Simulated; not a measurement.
Ta: response to strain

Start from Ta in the bcc (W type) structure (space group Im-3m, No. 229; relaxed with 0.1 eV smearing).

```
Ta
1.0
   -1.64115     1.64115     1.64115
    1.64115    -1.64115     1.64115
    1.64115     1.64115    -1.64115
Ta
1
Direct
  0.00000   0.00000   0.00000
```

Cartesian axes are those of the cell as printed.

Strains are applied to the cell and any free atomic positions relax.

The values are results of plane-wave PAW DFT at the PBEsol level (unnamed code 420 eV), no spin-orbit coupling, not measurements.

Candidates:
(a) uniaxial strain ε_zz = +1.00 %
(b) uniaxial strain ε_zz = −2.50 %
(c) uniaxial strain ε_zz = −1.50 %
(d) uniaxial strain ε_zz = −0.50 %
(e) uniaxial strain ε_zz = +3.00 %

Notes on the quantities. energy relative to the base: free energy F.

Q: Order them by energy relative to the base, highest first.

A: (e) uniaxial strain ε_zz = +3.00 % (+13 meV/atom), (b) uniaxial strain ε_zz = −2.50 % (+10 meV/atom), (c) uniaxial strain ε_zz = −1.50 % (+3.6 meV/atom), (a) uniaxial strain ε_zz = +1.00 % (+1.5 meV/atom), (d) uniaxial strain ε_zz = −0.50 % (+0.4 meV/atom)

Whether these cells are dynamically stable was not tested. The final runs are not spin-polarised.
